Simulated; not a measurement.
wurtzite GaP, (0001) cell, strained to GaP -1.0% (GaP held in this type, which need not be the stable form; held in plane at the lattice of GaP strained by -1 %): strain -1.00 and -1.00 % in plane, +0.36 % along the normal after relaxing.

```xyz
4
Lattice="3.8428 0.0000 0.0000 -1.9214 3.3279 0.0000 0.0000 0.0000 6.4186" Properties=species:S:1:pos:R:3 pbc="T T T"
Ga     0.0000     2.2186     0.0122
P      0.0000     2.2186     2.4012
Ga     1.9214     1.1093     3.2215
P      1.9214     1.1093     5.6106
```

Values marked by level come from PBE (plane waves to 420 eV, PAW); HSE06 (plane waves to 420 eV, PAW); HSE06 with spin-orbit coupling (plane waves to 420 eV, PAW). Geometries and values that name no level are of the first. Values not marked SOC have no spin–orbit coupling; PBE gaps are too small against experiment. Its k-point mesh 6×6×3, Fermi–Dirac width 0.01 eV. HSE06 ran on meshes of its own (6×6×3); its edges and gaps are taken over the mesh and over extra points off it, mostly where PBE has its edges.

All levels ran on one geometry.

| level | mesh | gap (eV) | valence edge over the mean potential (eV) | conduction edge (eV) |
|---|---|---|---|---|
| HSE06 | 6×6×3 | 2.14 | 3.22 | 5.35 |
| HSE06+SOC | 6×6×3 | 2.11 | 3.25 | 5.35 |
